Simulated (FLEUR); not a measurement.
## Equation of state of antifluorite Be2C (space group 225): energy against volume (FLEUR, PBE)

```
Be2C
1.0
    0.00000     2.13142     2.13142
    2.13142     0.00000     2.13142
    2.13142     2.13142     0.00000
Be C
2 1
Direct
  0.25000   0.25000   0.25000
  0.75000   0.75000   0.75000
  0.00000   0.00000   0.00000
```

Level of theory: FLEUR with PBE, all-electron FLAPW (FLEUR), scalar-relativistic valence. Settings: Kmax = 4.22 1/bohr; GmaxXC = 14.8 1/bohr; xcFunctional = pbe; jspins = 1; l_soc = F; mode = hist; fermiSmearingEnergy = 0.00036749 Htr; mesh (inpgen div1-3) = 13 13 13; inpgen gamma flag = false; Gmax = 14.8 1/bohr; numbands = 0; maxIterBroyd = 15; imix = Anderson; alpha = 0.05; precondParam = 0; minDistance = 1e-05 me/bohr^3. The cell above is the first row's. The rows scale it uniformly. In all rows fractional positions and the k mesh are held. E is the free energy at the stated smearing, counted from the lowest row.

```csv
V (Å^3/atom),E (meV/atom)
6.455,9.49
6.596,2.70
6.736,0.00
6.876,1.08
7.017,5.52
7.157,13.12
7.297,23.54
7.438,36.57
7.578,?
```

Fit E of the 8 rows that show it with the third-order Birch-Murnaghan form, a cubic in V^(-2/3). With u = V^(-2/3) - 0.275, the rows have u = 0.013449, 0.009324, 0.005370, 0.001552, -0.002166, -0.005735, -0.009191, -0.012560. Least squares gives E = 2.518 - 1130.93·u + 124341·u² - 123960·u³. Residuals (row less fit): -0.007, 0.017, -0.011, 0.018, -0.032, 0.003, 0.028, -0.013; standard error 0.026 (degrees of freedom: 4). Its minimum lies at u = 0.004579, so V0 = (0.279579)^(-3/2) = 6.765. There d²E/du² = 245300 and d³E/du³ = -743800, so B0 = (4/9) × 6.765^(-7/3) × 245300 × 0.160218 = 202 GPa (the last factor turns the table's units into GPa), and B0' = 4 + (2/3) × 0.279579 × (-743800)/245300 = 3.4.

Estimate the missing E (V = 7.578); what did the run itself give?

u = -0.015803, so E = 2.518 - 1130.93 × (-0.015803) + 124341 × (-0.015803)² - 123960 × (-0.015803)³ = 51.932 meV/atom. The calculation gives 51.92 meV/atom, 0.012 meV/atom below the prediction (under 0.05 % of the range of E in the table). The row lies outside the fitted rows, so this is an extrapolation. From the scatter of the fitted rows alone, a prediction at this place has a standard error of 0.064 meV/atom, so the miss is 0.2 times that.

Carrying the step between the two nearest rows on in a straight line would have given 49.51, off by 2.41; series whose last step already gives the withheld value aren't shown. The scan was laid around a cell of about the measured size, scaled by a guess for this functional. The runs keep the symmetry of the cell, so they don't test it for distortions. Values depend on the basis (sphere radii, cutoffs, local orbitals), which need not be converged. Cutoffs and mesh are single choices, not tested for convergence of this quantity. Series with a scatter that would blur these digits, or in which a gap closes, are not shown. Nor are scans whose minimum lies at an end fitted in this form.
